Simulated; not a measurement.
Defect migration in bcc Ta: interstitial C, neutral cell. The step: several atoms move together, C the farthest; the atom moves 1.65 Å along (0.00, 0.50, 0.00) of the unit cell; the moving atom starts with neighbours 2 Ta at 2.04, 4 Ta at 2.24 Å and ends with 2 Ta at 1.99, 4 Ta at 2.24 Å. A PBE band (plane-wave PAW, a 2×2×3 k-point mesh shifted by half a step, 36 host sites, 27 SCF runs with any check of the saddle's order, static, no finite-size correction) gives a forward barrier of 1.56 eV and a backward one of 1.24 eV. Both ends are octahedral sites, equivalent in bulk bcc Ta, so their difference of 0.32 eV is an artefact of the small, uneven 3×3×2 cell, and the barrier is uncertain on that scale. The saddle point's order was not checked, and it lies on a symmetry element of the cell, where a band can be held. Sites that were not tried may lie lower.

Single points at the band's start and saddle point can refine it. Rough cost of one point, in units of the band's mean SCF on the same machine:

```json
[
 {"Level": "PBE, a 3×3×4 k-point mesh shifted by half a step", "Cost of one point": "about 2"},
 {"Level": "r2SCAN at 500 eV, a 2×2×3 k-point mesh shifted by half a step", "Cost of one point": "under 2"}
]
```

Q: Which of these move the barrier by more than 0.1 eV, and how far does each move it?

A: Not one does. PBE, a 3×3×4 k-point mesh shifted by half a step: -0.06 eV; r2SCAN at 500 eV, a 2×2×3 k-point mesh shifted by half a step: +0.03 eV. Each functional is compared with PBE at the same k-points.

The program is a quantum-chemistry and plane-wave code.
